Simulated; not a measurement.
## Electron-phonon data for NbO (Pm-3m)

Here is the system:

```xyz
6
Lattice="4.1907 0.0000 0.0000 0.0000 4.1907 0.0000 0.0000 0.0000 4.1907" Properties=species:S:1:pos:R:3 pbc="T T T"
Nb     2.0954     0.0000     2.0954
Nb     0.0000     2.0954     2.0954
Nb     2.0954     2.0954     0.0000
O      0.0000     2.0954     0.0000
O      2.0954     0.0000     0.0000
O      0.0000     0.0000     2.0954
```

These are PBEsol, DFPT electron-phonon coupling, linearised Boltzmann equation (plane waves, PAW, scalar-relativistic) values and carry that method's errors. How the cell was made: relaxed with this functional, without spin-orbit coupling.

| Quantity | Result |
|---|---|
| resistivity at 300 K | 14.7 μΩ·cm |
| resistivity at 77 K | 1.14 μΩ·cm |
| electron mean free path at 300 K (weighted by the current that each state carries) | 9.1 nm |
| electron-phonon coupling λ | 0.47 |
| transport coupling λ_tr | 0.48 |
| logarithmic mean phonon energy | 27 meV |
| density of states at the Fermi level | 1.16 states/(eV·spin·cell) |
| Drude plasma energy | 5.6 eV |
| Hall coefficient at 300 K | 25 ×10⁻¹¹ m³/C |

A metal at this level (no band gap). Only scattering by harmonic phonons is included (no impurities, grain boundaries, electron-electron scattering or thermal expansion). Spin-orbit coupling is left out. The run warned that the eigensolver left some states short of its tolerance. Halving the electron mesh (20x20x20) moves the resistivity by up to 6 % at 300 K, the mean free path by up to 2 %, the coupling by up to 1 %. Smearing 0.20 eV; phonons on a 3x3x3 q mesh, which this run doesn't test and which matters most at low temperature.

Formula and space group known from diffraction (Crystallography Open Database), not checked to be the room-temperature form: NbO (Pm-3m).
